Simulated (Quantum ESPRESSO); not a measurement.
# Short convergence ladders for LuCd (Pm-3m, 2 atoms in the cell)

```
CELL_PARAMETERS angstrom
      3.62278     0.00000     0.00000
      0.00000     3.62278     0.00000
      0.00000     0.00000     3.62278
ATOMIC_POSITIONS crystal
  Lu 0.50000 0.50000 0.50000
  Cd 0.00000 0.00000 0.00000
```

Base method: LDA (PZ), PSlibrary ultrasoft (LDA) pseudopotentials (plane waves; Quantum ESPRESSO 7.5).

Base settings: ecutwfc = 50 Ry; ecutrho = 600 Ry; occupations = smearing; smearing = fd; degauss = 0.0073499 Ry; potentials = {Lu: Lu.pz-spdn-rrkjus_psl.1.0.0.UPF, Cd: Cd.pz-n-rrkjus_psl.1.0.0.UPF}; K_POINTS = automatic 4 4 4 0 0 0; conv_thr = 1e-10 Ry; mixing_beta = 0.7.

**Zone-centre phonons against the cutoff**

In this ladder: ph.x.tr2_ph = 1e-14; ph.x.fildyn = dyn.G; dynmat.x.fildyn = dyn.G; dynmat.x.asr = crystal. Moved along: ecutrho.

The mesh stays at the base's, so the ladder's end is converged at best in this setting alone.

Frequencies are those of the unrelaxed cell, without the LO-TO term of polar crystals.

Only quantities that move along the ladder and can be compared are tabulated.

| ecutwfc | highest zone-centre frequency (cm⁻¹) |
|---|---|
| 25 Ry | 106.9 |
| 30 Ry | 96.5 |
| 35 Ry | 98.0 |
| 50 Ry | 98.5 |
| 75 Ry | 97.7 |

Coarsest ecutwfc that holds the highest zone-centre frequency within 5 cm⁻¹ of the last step, with all finer ones: 30 Ry; the step before is off by 9.2 cm⁻¹.

**Zone-centre phonons against the mesh**

In this ladder: ph.x.tr2_ph = 1e-14; ph.x.fildyn = dyn.G; dynmat.x.fildyn = dyn.G; dynmat.x.asr = crystal.

Frequencies are those of the unrelaxed cell, without the LO-TO term of polar crystals.

Only quantities that move along the ladder and can be compared are tabulated.

```tsv
K_POINTS	highest zone-centre frequency (cm⁻¹)
automatic 3 3 3 0 0 0	109.7
automatic 5 5 5 0 0 0	100.0
automatic 7 7 7 0 0 0	105.5
automatic 11 11 11 0 0 0	103.6
automatic 13 13 13 0 0 0	103.8
```

Coarsest K_POINTS that holds the highest zone-centre frequency within 5 cm⁻¹ of the last step, with all finer ones: automatic 5 5 5 0 0 0; the step before is off by 5.9 cm⁻¹.

**Zone-centre phonons against the SCF threshold**

In this ladder: ph.x.tr2_ph = 1e-14; ph.x.fildyn = dyn.G; dynmat.x.fildyn = dyn.G; dynmat.x.asr = crystal.

The mesh stays at the base's, so the ladder's end is converged at best in this setting alone.

Frequencies are those of the unrelaxed cell, without the LO-TO term of polar crystals.

Only quantities that move along the ladder and can be compared are tabulated.

```csv
conv_thr,highest zone-centre frequency (cm⁻¹)
7.3e-05 Ry,0.0
7.3e-07 Ry,98.6
7.3e-09 Ry,98.6
7.3e-13 Ry,98.4
```

Coarsest conv_thr that holds the highest zone-centre frequency within 10 cm⁻¹ of the last step, with all finer ones: 7.3e-07 Ry; the step before gives no usable optical frequency. Its 0.0 is the acoustic modes' zero, with no optical mode above it: an artefact of the loose threshold, not a soft lattice.

On the base run: the starting cell comes from a database of computed structures (which also holds hypothetical and non-ambient phases and stackings), without a prior relaxation at this level. Its lattice was rescaled by up to half a per cent. In the base run, with a pressure of about -5 GPa the cell is away from its equilibrium volume at this level. Without a gap this mesh is coarse (it stands for a supercell whose shortest vector is 14 Å).
